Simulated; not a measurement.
Start of a relaxation of zinc blende ZnSe, (001) cell, strained to ZnS +2.0% (held in plane at the lattice of ZnS strained by +2 %):

```xyz
4
Lattice="3.9263 0.0000 0.0000 0.0000 3.9263 0.0000 0.0000 0.0000 5.8595" Properties=species:S:1:pos:R:3 pbc="T T T"
Zn     0.0000     0.0000     0.0000
Se     1.9631     0.0000     1.4649
Zn     1.9631     1.9631     2.9298
Se     0.0000     1.9631     4.3947
```

These are PBE (plane waves to 420 eV, PAW) values and carry that method's errors. Spin–orbit coupling is left out. Its k-point mesh 8×8×5, Fermi–Dirac width 0.01 eV.

Held fixed: cell quantities a, b, angles; free forces relaxed under 0.01 eV/Å.

### Question
What does it relax into, and how much energy is released?

### Answer
The energy falls by 0.004 eV, and the end has space group I-4m2, which the start had and the run cannot lower.

```xyz
4
Lattice="3.9263 0.0000 0.0000 0.0000 3.9263 0.0000 0.0000 0.0000 5.9326" Properties=species:S:1:pos:R:3 pbc="T T T"
Zn     0.0000     0.0000     0.0000
Se     1.9631     0.0000     1.4832
Zn     1.9631     1.9631     2.9663
Se     0.0000     1.9631     4.4495
```
